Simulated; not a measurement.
## Band gap of BaO₂ (I4/mmm, No. 139) at several levels of theory

No measured value is used here.

| level (code) | value (eV) | cell (Å³/atom) |
|---|---|---|
| LDA | 1.93 | 15.43 |
| PBEsol | 2.13 | 16.52 |
| PBEsol+SOC | 2.12 (direct) | 16.52 |
| B3LYP (VWN-RPA form) | [?] | 16.52 |
| HSE06 | 3.72 | 16.55 |
| PBE0 | 4.53 | 16.03 |
| G0W0@HSE06 | 5.21 | 16.52 |
| G0W0@HSE06+SOC | 5.20 | 16.52 |
| G0W0@PBEsol | 4.54 | 16.52 |
| G0W0@PBEsol+SOC | 4.53 | 16.52 |

Problem. Fill in the missing entries.

Solution. 
- B3LYP (VWN-RPA form), value (eV): 4.31

Computed values are for a static lattice. Spin–orbit coupling is included only where a level's name says +SOC; with heavier elements it mostly lowers gaps and can invert bands.  LDA, HSE06, PBE0: the gap is read on the k mesh or supercell of the run alone and can be too large. G0W0@HSE06, G0W0@HSE06+SOC: GW on a hybrid start was not checked against another program. G0W0@HSE06+SOC, G0W0@PBEsol+SOC: spin–orbit coupling enters as the shift of the gap found with a semilocal functional. Values are at the measured cell; LDA at the level's own relaxed cell; HSE06 at the level's own equilibrium cell; PBE0 at the cell relaxed with PBEsol, which is smaller than the measured cell of the PBEsol row. Cutoffs and k meshes differ between the levels. The program's density-functional and Hartree–Fock values are scalar-relativistic unless marked +SOC, with PAW data made under PBE.
